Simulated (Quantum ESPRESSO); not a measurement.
Quantum ESPRESSO run on AlN (P6_3mc, 4 atoms in the cell): dielectric-response calculation.

Method: PBE, PseudoDojo standard norm-conserving (PBE) pseudopotentials (plane waves; Quantum ESPRESSO 7.5).

```
AlN
1.0
    1.54723    -2.67987     0.00000
    1.54723     2.67987     0.00000
    0.00000     0.00000     4.95510
Al N
2 2
Cartesian
  1.54723  -0.89329   2.47755
  1.54723   0.89329   0.00000
  1.54723  -0.89329   4.37040
  1.54723   0.89329   1.89285
```

Reference input (self-consistent single point, DFT, PBE, plane waves, PseudoDojo standard norm-conserving (PBE) pseudopotentials): ecutwfc = 85 Ry; occupations = smearing; smearing = fd; degauss = 0.0036749 Ry; potentials = {Al: Al.upf, N: N.upf}; K_POINTS = automatic 9 9 5 0 0 0; conv_thr = 1e-08 Ry. This run's input differs from it in these lines:

```diff
@@ -13,6 +13,5 @@
     ntyp = 2
-    ecutwfc = 85
-    occupations = 'smearing'
-    smearing = 'fd'
-    degauss = 0.0036749
+    ecutwfc = 110
+    occupations = 'fixed'
+    nbnd = 14
 /
```

Step 2 (ph.x):

```fortran
phonons at the zone centre
&INPUTPH
    prefix = 'scf'
    outdir = './tmp'
    tr2_ph = 1.0d-14
    trans = .false.
    epsil = .true.
    zeu = .true.
/
0.0 0.0 0.0
```

Output, abridged:

Output of step 1:

```
     Self-consistent Calculation

     iteration #  1     ecut=   110.00 Ry     beta= 0.70

---- Real-time Memory Report at c_bands before calling an iterative solver
           103 MiB given to the printing process from OS
            74 MiB allocation reported by mallinfo(arena+hblkhd)
------------------

     total energy              =     -50.67281385 Ry
     estimated scf accuracy    <       1.21053738 Ry

     iteration #  2     ecut=   110.00 Ry     beta= 0.70

---- Real-time Memory Report at c_bands before calling an iterative solver
           119 MiB given to the printing process from OS
   [... lines left out ...]

---- Real-time Memory Report at c_bands before calling an iterative solver
           129 MiB given to the printing process from OS
            98 MiB allocation reported by mallinfo(arena+hblkhd)
------------------

     total energy              =     -51.17544046 Ry
     estimated scf accuracy    <       0.00000338 Ry

     iteration #  9     ecut=   110.00 Ry     beta= 0.70

---- Real-time Memory Report at c_bands before calling an iterative solver
           131 MiB given to the printing process from OS
            99 MiB allocation reported by mallinfo(arena+hblkhd)
------------------
     End of self-consistent calculation

     highest occupied, lowest unoccupied level (ev):     7.3180   11.6627

!    total energy              =     -51.17544118 Ry
     estimated scf accuracy    <          2.9E-09 Ry

     convergence has been achieved in   9 iterations

     Forces acting on atoms (cartesian axes, Ry/au):

     atom    1 type  1   force =     0.00000000    0.00000000    0.00015880
     atom    2 type  1   force =     0.00000000    0.00000000    0.00015880
     atom    3 type  2   force =     0.00000000   -0.00000000   -0.00015880
     atom    4 type  2   force =     0.00000000    0.00000000   -0.00015880

     Total force =     0.000318     Total SCF correction =     0.000003

          total   stress  (Ry/bohr**3)                   (kbar)     P=       69.65
   0.00048172   0.00000000   0.00000000           70.86        0.00        0.00
   0.00000000   0.00048172   0.00000000            0.00       70.86        0.00
   0.00000000   0.00000000   0.00045696            0.00        0.00       67.22

   JOB DONE.
```

Output of step 2:

```
     Reading xml data from directory:

     ./tmp/scf.save/

     G-vector sticks info
     --------------------
     sticks:   dense  smooth     PW     G-vecs:    dense   smooth      PW
     Sum        1039    1039    301                43209    43209    6717

     Reading collected, re-writing distributed wavefunctions in ./tmp/

     Number and degeneracy of irreps per q-point
       N         xq(1)         xq(2)         xq(3)   N irreps
       1   0.000000000   0.000000000   0.000000000       8
        1   1   1   1   2   2   2   2

     Calculation of q =    0.0000000   0.0000000   0.0000000

     phonons at the zone centre

     bravais-lattice index     =            0
     lattice parameter (alat)  =       5.8477  a.u.
     unit-cell volume          =     277.2979 (a.u.)^3
     number of atoms/cell      =            4
     number of atomic types    =            2
     kinetic-energy cut-off    =     110.0000  Ry
     charge density cut-off    =     440.0000  Ry
     convergence threshold     =      1.0E-14
     beta                      =       0.7000
     number of iterations used =            4
     Exchange-correlation= PBE
   [... lines left out ...]

     ./N.upf
     Pseudo is Norm-conserving + core correction, Zval =  5.0
     Using radial grid of 1058 points,  4 beta functions with:

     Mode symmetry, C_6v (6mm)  point group:

     Electric field:
     Dielectric constant
     Born effective charges as d Force / d E

     Atomic displacements:
     There are    8 irreducible representations

     Representation     1      1 modes -  To be done

     Representation     2      1 modes -  To be done

     Representation     3      1 modes -  To be done

     Representation     4      1 modes -  To be done

     Representation     5      2 modes -  To be done

     Representation     6      2 modes -  To be done

     Representation     7      2 modes -  To be done

     Representation     8      2 modes -  To be done
     Electric Fields Calculation

      iter #   1   av.it.:   7.3
      thresh= 1.000E-02 alpha_mix =  0.700 |ddv_scf|^2 =  2.788E-08

      iter #   2   av.it.:  13.3
      thresh= 1.670E-05 alpha_mix =  0.700 |ddv_scf|^2 =  9.491E-10

   [... 3 blocks of this kind left out ...]

      iter #   6   av.it.:  13.5
      thresh= 5.254E-08 alpha_mix =  0.700 |ddv_scf|^2 =  7.296E-16

     End of electric fields calculation
          Dielectric constant in cartesian axis

          (       4.367388239       0.000000000       0.000000000 )
          (       0.000000000       4.367388251       0.000000000 )
          (       0.000000000       0.000000000       4.590940692 )

          Effective charges (d Force / dE) in cartesian axis without acoustic sum rule applied (asr)

           atom    1  Al    Mean Z*:        2.55434
      Ex  (        2.49959       -0.00000        0.00000 )
      Ey  (       -0.00000        2.49959       -0.00000 )
      Ez  (        0.00000       -0.00000        2.66385 )
           atom    2  Al    Mean Z*:        2.55434
      Ex  (        2.49959        0.00000       -0.00000 )
      Ey  (       -0.00000        2.49959       -0.00000 )
      Ez  (        0.00000        0.00000        2.66385 )
           atom    3  N     Mean Z*:       -2.55413
      Ex  (       -2.49950       -0.00000       -0.00000 )
      Ey  (        0.00000       -2.49950        0.00000 )
      Ez  (        0.00000       -0.00000       -2.66340 )
           atom    4  N     Mean Z*:       -2.55413
      Ex  (       -2.49950        0.00000        0.00000 )
      Ey  (        0.00000       -2.49950        0.00000 )
      Ez  (        0.00000        0.00000       -2.66340 )

   [... lines left out ...]
      E*x (        2.49954        0.00000        0.00000 )
      E*y (       -0.00000        2.49954       -0.00000 )
      E*z (        0.00000       -0.00000        2.66363 )
           atom    2  Al    Mean Z*:        2.55424
      E*x (        2.49954        0.00000       -0.00000 )
      E*y (       -0.00000        2.49954       -0.00000 )
      E*z (       -0.00000        0.00000        2.66363 )
           atom    3  N     Mean Z*:       -2.55424
      E*x (       -2.49954       -0.00000       -0.00000 )
      E*y (        0.00000       -2.49954        0.00000 )
      E*z (        0.00000       -0.00000       -2.66363 )
           atom    4  N     Mean Z*:       -2.55424
      E*x (       -2.49954        0.00000        0.00000 )
      E*y (        0.00000       -2.49954        0.00000 )
      E*z (       -0.00000        0.00000       -2.66363 )
   JOB DONE.
```

The run converged in 9 iterations.  The full log also holds: “c_bands:  2 eigenvalues not converged”.

Summary of the result:
| Item | Value |
|---|---|
| Free energy E − TS | -696.2773 eV |
| Top of the valence band (on the code's own zero) | 7.32 eV |
| Gap on the k-point mesh | 4.34 eV |
| Pressure | 6.96 GPa |
| Largest force (vector length) | 0.004 eV/Å |
| ε∞ at this k-point mesh, which may be far from converged in small-gap cells (xx, yy, zz) | 4.37, 4.37, 4.59 |
| Born charges at this mesh (mean of the diagonal, e) | Al 2.55, Al 2.55, N -2.55, N -2.55 |

The starting cell has typed, rounded lattice constants, without a prior relaxation at this level. Its lattice was rescaled by up to half a per cent.
